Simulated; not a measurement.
Base system: a 12-atom supercell of MgB2 (space group P6/mmm, No. 191; a = 3.074 Å, c = 3.528 Å) at its relaxed geometry.

(Cell as relaxed with PBE.)

Levels (PAW): PBE (420 eV, without spin-orbit coupling); PBEsol (420 eV, no SOC).

Each level relaxes its own structure.

Perturbation: a neutral B interstitial (started 1.57 Å from the nearest host atom), atoms relaxed at fixed cell, starting from a slightly rattled geometry.

| quantity | PBE | PBEsol |
|---|---|---|
| final site of the added atom | 5 B at 1.63–1.92 Å and 3 Mg at 2.20 Å (cubic) | ___ |
| largest displacement of a host atom from its site in the perfect cell | 0.82 Å | ___ |
| pressure | 6.3 GPa | ___ |

**Question.** Predict the PBEsol column.

**Answer.** 
- final site of the added atom, PBEsol: 5 B at 1.63–1.91 Å and 3 Mg at 2.19 Å (cubic)
- largest displacement of a host atom from its site in the perfect cell, PBEsol: 0.81 Å
- pressure, PBEsol: 6.4 GPa

Both levels put the added atom on the same kind of site. Neither level is exact; PBEsol is the comparison here, not a measurement.

In so small a cell the defect repeats every few ångströms: this is an ordered compound, not a dilute defect. The final runs are not spin-polarised.
